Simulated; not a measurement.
Start of a relaxation of SrTiO3/KTaO3 cubic perovskite (001) superlattice K4Sr4Ta3Ti5O24 on KTaO3, with like interfaces (untilted and non-polar, as the cell's symmetry holds it, where a distortion can lie lower):

```
CELL_PARAMETERS angstrom
      4.02460     0.00000     0.00000
      0.00000     4.02460     0.00000
      0.00000     0.00000    31.50919
ATOMIC_POSITIONS crystal
  Sr 0.00000 0.00000 0.06144
  O  0.50000 0.50000 0.06144
  Ti 0.50000 0.50000 0.12288
  O  0.50000 0.00000 0.12288
  O  0.00000 0.50000 0.12288
  Sr 0.00000 0.00000 0.18432
  O  0.50000 0.50000 0.18432
  Ti 0.50000 0.50000 0.24576
  O  0.50000 0.00000 0.24576
  O  0.00000 0.50000 0.24576
  Sr 0.00000 0.00000 0.30720
  O  0.50000 0.50000 0.30720
  Ti 0.50000 0.50000 0.36864
  O  0.50000 0.00000 0.36864
  O  0.00000 0.50000 0.36864
  Sr 0.00000 0.00000 0.43007
  O  0.50000 0.50000 0.43007
  Ti 0.50000 0.50000 0.49151
  O  0.50000 0.00000 0.49151
  O  0.00000 0.50000 0.49151
  K  0.00000 0.00000 0.55417
  O  0.50000 0.50000 0.55417
  Ta 0.50000 0.50000 0.61803
  O  0.50000 0.00000 0.61803
  O  0.00000 0.50000 0.61803
  K  0.00000 0.00000 0.68189
  O  0.50000 0.50000 0.68189
  Ta 0.50000 0.50000 0.74576
  O  0.50000 0.00000 0.74576
  O  0.00000 0.50000 0.74576
  K  0.00000 0.00000 0.80962
  O  0.50000 0.50000 0.80962
  Ta 0.50000 0.50000 0.87348
  O  0.50000 0.00000 0.87348
  O  0.00000 0.50000 0.87348
  K  0.00000 0.00000 0.93735
  O  0.50000 0.50000 0.93735
  Ti 0.50000 0.50000 0.00000
  O  0.50000 0.00000 0.00000
  O  0.00000 0.50000 0.00000
```

These are PBE (plane waves to 420 eV, PAW) values and carry that method's errors. No spin–orbit coupling; the runs are not spin-polarised. Its k-point mesh 9×9×1, Fermi–Dirac width 0.05 eV.

Held fixed: cell quantities a, b, angles; free forces relaxed under 0.02 eV/Å.

Question: What does it relax into, and how much energy is released?

Answer: The energy falls by 0.259 eV, and the end has space group P4/mmm, which the start had and the run cannot lower.

```
CELL_PARAMETERS angstrom
      4.02460     0.00000     0.00000
      0.00000     4.02460     0.00000
      0.00000     0.00000    31.58040
ATOMIC_POSITIONS crystal
  Sr 0.00000 0.00000 0.05876
  O  0.50000 0.50000 0.06197
  Ti 0.50000 0.50000 0.12160
  O  0.50000 0.00000 0.12340
  O  0.00000 0.50000 0.12340
  Sr 0.00000 0.00000 0.18360
  O  0.50000 0.50000 0.18456
  Ti 0.50000 0.50000 0.24576
  O  0.50000 0.00000 0.24576
  O  0.00000 0.50000 0.24576
  Sr 0.00000 0.00000 0.30792
  O  0.50000 0.50000 0.30695
  Ti 0.50000 0.50000 0.36992
  O  0.50000 0.00000 0.36812
  O  0.00000 0.50000 0.36812
  Sr 0.00000 0.00000 0.43275
  O  0.50000 0.50000 0.42955
  Ti 0.50000 0.50000 0.49402
  O  0.50000 0.00000 0.48910
  O  0.00000 0.50000 0.48910
  K  0.00000 0.00000 0.55339
  O  0.50000 0.50000 0.55488
  Ta 0.50000 0.50000 0.61816
  O  0.50000 0.00000 0.61837
  O  0.00000 0.50000 0.61837
  K  0.00000 0.00000 0.68199
  O  0.50000 0.50000 0.68213
  Ta 0.50000 0.50000 0.74576
  O  0.50000 0.00000 0.74576
  O  0.00000 0.50000 0.74576
  K  0.00000 0.00000 0.80952
  O  0.50000 0.50000 0.80939
  Ta 0.50000 0.50000 0.87336
  O  0.50000 0.00000 0.87315
  O  0.00000 0.50000 0.87315
  K  0.00000 0.00000 0.93813
  O  0.50000 0.50000 0.93663
  Ti 0.50000 0.50000 0.99749
  O  0.50000 0.00000 0.00242
  O  0.00000 0.50000 0.00242
```
